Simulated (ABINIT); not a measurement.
## Input and output of a self-consistent single point for InI (Cmcm, 4 atoms in the cell) (ABINIT)

Method: LDA (PW92), norm-conserving pseudopotentials (PseudoDojo nc-sr-04 LDA standard) (plane waves; ABINIT).

The input file:

```
# InI, PseudoDojo nc-sr-04 LDA standard
pp_dirpath "./"
pseudos "In.upf, I.upf"
acell 3*1.0
rprim
         4.5692991878  -12.0951296997    0.0000000000
         4.5692991878   12.0951296997    0.0000000000
         0.0000000000    0.0000000000    9.0885848841
natom 4
ntypat 2
znucl 49 53
typat 1 1 2 2
xcart
         2.4179690000    1.3219524542    1.2023680000
         2.4179690000   -1.3219524542    3.6071040000
         2.4179690000    4.5302505426    1.2023680000
         2.4179690000   -4.5302505426    3.6071040000
      Angstrom
ecut 35
occopt 1
nband 23
kptopt 1
ngkpt 3 3 3
nshiftk 1
shiftk 0 0 0
nstep 60
tolvrs 1.0e-10
diemac 12
prtwf 0
prtden 0
prtvol 1
enunit 2
```

The program printed (abridged):

```
 Symmetries : space group Cm c m (# 63); Bravais oC (1-face-center ortho.)

 -outvars: echo values of preprocessed input variables --------
            acell      1.0000000000E+00  1.0000000000E+00  1.0000000000E+00 Bohr
           diemac      1.20000000E+01
             ecut      3.50000000E+01 Hartree
           enunit           2
              ixc       -1012
         kptrlatt        3    0    0      0    3    0      0    0    3
          kptrlen      2.72657547E+01
            natom           4
            nband          23
            ngfft          72      72      50
             nkpt           8
            nstep          60
             nsym           8
           ntypat           2
            rprim      4.5692991878E+00 -1.2095129700E+01  0.0000000000E+00
                       4.5692991878E+00  1.2095129700E+01  0.0000000000E+00
                       0.0000000000E+00  0.0000000000E+00  9.0885848841E+00
          spgroup          63
           tolvrs      1.00000000E-10
            typat      1  1  2  2
             xred      3.9673000174E-01  6.0327000264E-01  2.5000000218E-01
                       6.0327000264E-01  3.9673000174E-01  7.5000000218E-01
                       1.4610000064E-01  8.5390000374E-01  2.5000000218E-01
                       8.5390000374E-01  1.4610000064E-01  7.5000000218E-01
            znucl       49.00000   53.00000

== DATASET  1 ==================================================================

 Real(R)+Recip(G) space primitive vectors, cartesian coordinates (Bohr,Bohr^-1):
 R(1)=  4.5692992-12.0951297  0.0000000  G(1)=  0.1094260 -0.0413390  0.0000000
 R(2)=  4.5692992 12.0951297  0.0000000  G(2)=  0.1094260  0.0413390  0.0000000
 R(3)=  0.0000000  0.0000000  9.0885849  G(3)=  0.0000000  0.0000000  0.1100281
 Unit cell volume ucvol=  1.0045843E+03 bohr^3
 Angles (23,13,12)=  9.00000000E+01  9.00000000E+01  1.38608867E+02 degrees

 getcut: wavevector=  0.0000  0.0000  0.0000  ngfft=  72  72  50
         ecut(hartree)=     35.000   => boxcut(ratio)=   2.06573

12 -1012 2 -1 1894                            pspcod,pspxc,lmax,lloc,mmax
     nproj     2     2     2     0

12 -1012 3 -1 1174                            pspcod,pspxc,lmax,lloc,mmax
     nproj     2     2     2     2

   3.36722399E+03                                ecore*ucvol(ha*bohr**3)

_setup2: Arith. and geom. avg. npw (full set) are    9936.333    9936.324

--- !BeginCycle
solver: {iscf: 7, nstep: 60, nline: 4, wfoptalg: 0, }
tolerances: {tolvrs: 1.00E-10, }
...

     iter   Etot(hartree)      deltaE(h)  residm     vres2
 ETOT  1  -155.06260539621    -1.551E+02 4.650E-01 4.692E+03
 ETOT  2  -158.02175172806    -2.959E+00 3.508E-02 5.294E+03
 ETOT  3  -158.50206382006    -4.803E-01 5.291E-02 9.114E+02
 ETOT  4  -158.56058826121    -5.852E-02 3.884E-03 2.788E+02
 ETOT  5  -158.58197934794    -2.139E-02 8.213E-04 4.979E+01
 ETOT  6  -158.58450667386    -2.527E-03 5.252E-04 1.782E+01
   [... 4 lines left out ...]
 ETOT 11  -158.58598884340    -8.651E-10 1.371E-05 3.911E-07
 ETOT 12  -158.58598884344    -4.832E-11 2.263E-05 4.836E-08
 ETOT 13  -158.58598884345    -5.286E-12 1.025E-05 2.440E-09
 ETOT 14  -158.58598884345    -8.242E-13 1.904E-05 4.786E-10
 ETOT 15  -158.58598884345     1.137E-13 8.445E-06 3.860E-11

 At SCF step   15       vres2   =  3.86E-11 < tolvrs=  1.00E-10 =>converged.

 Cartesian components of stress tensor (hartree/bohr^3)
  sigma(1 1)=  7.99340114E-05  sigma(3 2)=  0.00000000E+00
  sigma(2 2)=  6.81915113E-05  sigma(3 1)=  0.00000000E+00
  sigma(3 3)=  7.30160917E-05  sigma(2 1)=  0.00000000E+00

 ----iterations are completed or convergence reached----

 reduced coordinates (array xred) for    4 atoms
       0.396730001736      0.603270002642      0.250000002183
       0.603270002642      0.396730001736      0.750000002183
       0.146100000642      0.853900003736      0.250000002183
       0.853900003736      0.146100000642      0.750000002183
 cartesian forces (eV/Angstrom) at end:
    1      0.00000000000000     0.06570281442169    -0.00000000000000
    2     -0.00000000000000    -0.06570281442169     0.00000000000000
    3     -0.00000000000000     0.03843936779968    -0.00000000000000
    4     -0.00000000000000    -0.03843936779968    -0.00000000000000
 frms,max,avg= 3.1076370E-02 6.5702814E-02   0.000E+00  0.000E+00  0.000E+00 e/A
 length scales=  1.000000000000  1.000000000000  1.000000000000 bohr
              =  0.529177208590  0.529177208590  0.529177208590 angstroms
 Fermi (or HOMO) energy (hartree) =   0.08685   Average Vxc (hartree)=  -0.33264
 Eigenvalues (hartree) for nkpt=   8  k points:
 kpt#   1, nband= 23, wtk=  0.03704, kpt=  0.0000  0.0000  0.0000 (reduced coord)
  -0.41233   -0.41113   -0.40958   -0.40899   -0.40859   -0.40816   -0.40812   -0.40793
  -0.40771   -0.40622   -0.36719   -0.34261   -0.06197   -0.03563   -0.02943   -0.00313
   0.00806    0.02142    0.04005    0.07028    0.22957    0.23415    0.23446
 prteigrs : prtvol=0 or 1, do not print more k-points.

 Fermi (or HOMO) energy (eV) =   2.36322   Average Vxc (eV)=  -9.05168
 Eigenvalues (   eV  ) for nkpt=   8  k points:
 kpt#   1, nband= 23, wtk=  0.03704, kpt=  0.0000  0.0000  0.0000 (reduced coord)
 -11.22014  -11.18745  -11.14520  -11.12925  -11.11820  -11.10659  -11.10545  -11.10028
 -11.09424  -11.05393   -9.99167   -9.32296   -1.68638   -0.96952   -0.80096   -0.08520
   0.21928    0.58298    1.08987    1.91233    6.24691    6.37166    6.37994
 prteigrs : prtvol=0 or 1, do not print more k-points.

--- !EnergyTerms
comment             : Components of total free energy in Hartree
kinetic             :  8.95713843357316E+01
hartree             :  3.98013841395462E+01
xc                  : -4.72828511249732E+01
Ewald energy        : -9.46350848320897E+01
psp_core            :  3.35185804980209E+00
local_psp           : -1.23924231778173E+02
non_local_psp       : -2.54684476332947E+01
total_energy        : -1.58585988843451E+02
total_energy_eV     : -4.31534421723682E+03
band_energy         : -9.55899540856352E+00
...

-Cartesian components of stress tensor (GPa)         [Pressure= -2.1687E+00 GPa]
- sigma(1 1)=  2.35173941E+00  sigma(3 2)=  0.00000000E+00
- sigma(2 2)=  2.00626319E+00  sigma(3 1)=  0.00000000E+00
- sigma(3 3)=  2.14820722E+00  sigma(2 1)=  0.00000000E+00

 Calculation completed.
```

The run converged in 15 iterations.

The starting cell comes from a database of computed structures (which also holds hypothetical and non-ambient phases and stackings), without a prior relaxation at this level. Its lattice was rescaled by up to half a per cent.

Cost on one core of a shared machine: roughly 3 min.
